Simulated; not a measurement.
The parent structure is HfN in the rock salt structure (space group Fm-3m, No. 225; a = 4.548 Å; relaxed with 0.1 eV smearing). Axes: x, y, z lie along the cube axes.

Calculations: PBE, no spin-orbit coupling.

Now apply this change: uniaxial strain ε_zz = −3.00 %, all other strain components held at zero; the atoms relax in the strained cell.

### Question
Predict the stress tensor and what it implies for the stiffness.

### Answer
Stress of the strained cell less that of the base (GPa, compression positive):
```
    3.5     0.0     0.0
    0.0     3.5     0.0
    0.0     0.0    20.5
```

Then −Δσ_ii/ε with ε = -0.0300 gives secant stiffness values (nonlinear terms included at this strain): C33 ≈ 685 GPa, C13 ≈ 116 GPa and C23 ≈ 116 GPa.

As a check, the harmonic strain energy −½ V₀ Δσ:ε is 23 meV/atom; the computed energy rise is 21 meV/atom.

Whether these cells are dynamically stable was not tested. The final runs are not spin-polarised.
